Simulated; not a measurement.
Reference: BAs (F-43m), PBE with spin-orbit coupling, rigid bands (plane waves, PAW); directions and planes of stress are indexed on the cubic axes (Cartesian x, y, z), not on the primitive vectors below.

```yaml
crystal:
  lattice:
    - [0.00000, 2.38394, 2.38394]
    - [2.38394, 0.00000, 2.38394]
    - [2.38394, 2.38394, 0.00000]
  atoms:
    - { symbol: B, position: [0.00000, 0.00000, 0.00000] }
    - { symbol: As, position: [0.25000, 0.25000, 0.25000] }
```

- Seebeck coefficient, n-type 1e19 cm⁻³ = -324 μV/K
- hole conductivity mass = 0.35 mₑ
- band gap = 1.12 eV

```csv
Change,"Seebeck coefficient, n-type 1e19 cm⁻³",hole conductivity mass,band gap
biaxial stress in (111) of -12.8 GPa (compression positive),-373 μV/K,0.30 mₑ,[?]
biaxial stress in (111) of 3.2 GPa (compression positive),-326 μV/K,0.35 mₑ,1.07 eV
uniaxial stress along [001] of -22.4 GPa (compression positive),-291 μV/K,0.27 mₑ,0.44 eV
uniaxial stress along [110] of 3.2 GPa (compression positive),-298 μV/K,0.31 mₑ,1.03 eV
uniaxial stress along [111] of -3.2 GPa (compression positive),[?],0.35 mₑ,1.09 eV
uniaxial stress along [111] of 3.2 GPa (compression positive),[?],0.32 mₑ,[?]
```

Q: Complete the blanks.

A: 
- biaxial stress in (111) of -12.8 GPa (compression positive), band gap: 0.97 eV
- uniaxial stress along [111] of -3.2 GPa (compression positive), Seebeck coefficient, n-type 1e19 cm⁻³: -326 μV/K
- uniaxial stress along [111] of 3.2 GPa (compression positive), Seebeck coefficient, n-type 1e19 cm⁻³: -326 μV/K
- uniaxial stress along [111] of 3.2 GPa (compression positive), band gap: 1.07 eV

Masses are for dilute carriers at 300 K, harmonic means over directions unless an axis is named. Seebeck coefficients are for the stated density at 300 K, with one relaxation time for all states and whether or not that doping can be reached. Stresses and pressures are the targets of the relaxation.  The structure type is held under load, also where the real crystal would transform.
